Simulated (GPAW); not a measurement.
**σxx against uniaxial strain in antifluorite Mg2Sn (space group 225): C11 (GPAW, PBE)**

```xyz
3
Lattice="0.0000 3.4042 3.4042 3.3531 0.0000 3.4042 3.3531 3.4042 0.0000" Properties=species:S:1:pos:R:3 pbc="T T T"
Mg     1.6766     1.7021     1.7021
Mg     5.0297     5.1062     5.1062
Sn     0.0000     0.0000     0.0000
```

Method: PBE, GPAW PAW datasets PBE (gpaw-data 1.0.1) (plane waves; GPAW). Settings: mode = pw; ecut = 780 eV; xc = PBE; kpts = 10 10 10; mesh shift (steps) = 0 0 0; occupations.name = fermi-dirac; occupations.width = 0.01 eV; nbands = -8; convergence.density = 1e-06 e/electron; convergence.energy = 1e-06 eV/electron; convergence.bands = -6; symmetry.symmorphic = false; symmetry.tolerance = 0.0005; maxiter = 120. The cell above is the first row's. The rows stretch one cube axis (x) by the strain ε and hold the other two. Stress is positive in tension. In all rows fractional positions and the k mesh are held.

| ε (%) | σxx (GPa) |
|---|---|
| -1.5 | ? |
| -1.0 | -0.73 |
| -0.5 | -0.35 |
| 0.0 | -0.01 |
| 0.5 | 0.32 |
| 1.0 | 0.66 |
| 1.5 | 1.01 |
| 2.0 | 1.36 |

Taking a parabola for σxx over the 7 complete rows: Least squares gives σxx = -0.019 + 0.6938·ε - 0.0038·ε². Residuals (row less fit): -0.013, 0.017, 0.009, -0.007, -0.011, -0.003, 0.007; standard error 0.014 (degrees of freedom: 4). The slope at ε = 0, 0.6938 GPa per cent, gives C11 ≈ 100 × 0.6938 = 69 GPa, for the static lattice.

Question: Predict the withheld σxx at ε = -1.5 from the fit, and compare with the calculation.

Answer: σxx = -0.019 + 0.6938 × (-1.5) - 0.0038 × (-1.5)² = -1.068 GPa. The calculation gives -1.13 GPa, 0.062 GPa below the prediction (2.5 % of the range of σxx over all rows, this one included). The row lies outside the fitted rows, so this is an extrapolation. From the scatter of the fitted rows alone, a prediction at this place has a standard error of 0.026 GPa, so the miss is 2.4 times that.

Carrying the step between the two nearest rows on in a straight line would have given -1.11, off by 0.02; series whose last step already gives the withheld value aren't shown. The reference cell has the volume at which an earlier scan in this program and functional put its minimum by a fit. The runs keep the symmetry of the cell, so they don't test it for distortions. The unstrained cell stands at a pressure of 0.01 GPa, and the constants belong to that pressure. By symmetry this strain leaves no force on the atoms; the largest in the rows is 0.000 eV/Å. PBE leaves Mg2Sn without a gap here, whereas the real crystal is a narrow-gap semiconductor. Without a gap such slopes are sensitive to mesh and smearing, so part of the miss and of the uneven steps between rows may come from the k mesh rather than from true elastic nonlinearity. Cutoffs and mesh are single choices, not tested for convergence of this quantity. Series with a scatter that would blur these digits, or in which a gap closes, are not shown. Strain series were run only where this level's volume lies within 10 % of a first guess from the measured size.
